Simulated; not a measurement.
**SnO2 (Pa-3, No. 205, 12 atoms in the cell; start mp-697; a measured phase of this formula has another space group): equilibrium lattice constant a by level of theory**

No measured value is used here.

```json
[
 {"level (code)": "LDA", "value (Å)": "___"},
 {"level (code)": "PBE", "value (Å)": "___"},
 {"level (code)": "PBEsol", "value (Å)": "5.112"},
 {"level (code)": "PBE-D3(BJ)", "value (Å)": "5.140"},
 {"level (code)": "PBE-D4", "value (Å)": "5.137"},
 {"level (code)": "r²SCAN", "value (Å)": "5.101"},
 {"level (code)": "r²SCAN-D4", "value (Å)": "5.090"},
 {"level (code)": "r²SCAN+rVV10", "value (Å)": "5.089"}
]
```

### Question
What belongs in the gaps?

### Answer

- LDA, value (Å): 5.068
- PBE, value (Å): 5.169

PBE, PBE-D3(BJ), PBE-D4, r²SCAN-D4: the relaxation could not lower the start's symmetry, so the cell can be a saddle point above a distorted one. Cutoffs differ between the levels. The program's density-functional and Hartree–Fock values are scalar-relativistic unless marked +SOC, with PAW data made under PBE.

A start named mp-… is a Materials Project structure, which need not be a measured phase.
